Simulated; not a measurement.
Given:

```
CaSnS3
1.0
    6.54307     0.00000     0.00000
    3.27153     5.66646     0.00000
    3.27153    -1.88882     6.24511
Ca Sn S
2 2 6
Cartesian
  3.27153   1.88882   0.41591
  9.81460   1.88882   5.82921
  6.54307   0.00000   2.95640
  6.54307   3.77764   3.28871
  7.38577   1.78885   4.60030
  5.70036   1.98880   1.64481
  4.57253  -0.16462   4.60030
  8.51361   3.94226   1.64481
 10.94244   4.04224   4.60030
  2.14370  -0.26459   1.64481
```

No spin polarisation.

The values are results of an electronic-structure code, PBEsol, PAW, cutoff 420 eV, no spin-orbit coupling, not measurements. Settings: 6×6×6 k-points, 0.05 eV Fermi–Dirac smearing.

Q: Predict the band gap.

A: 1.71 eV.

Q: What mean in-plane stress (compression positive) does the calculation give?

A: +2.0 GPa.

The cells carry an imposed strain or load. Stability against distortions was not tested. The cell was made from CaSnS3 (space group R-3, No. 148; a cell from a computed database, its experimental status unchecked) by this change: biaxial strain −1.69 %, plane normal [001], relaxed out of plane.
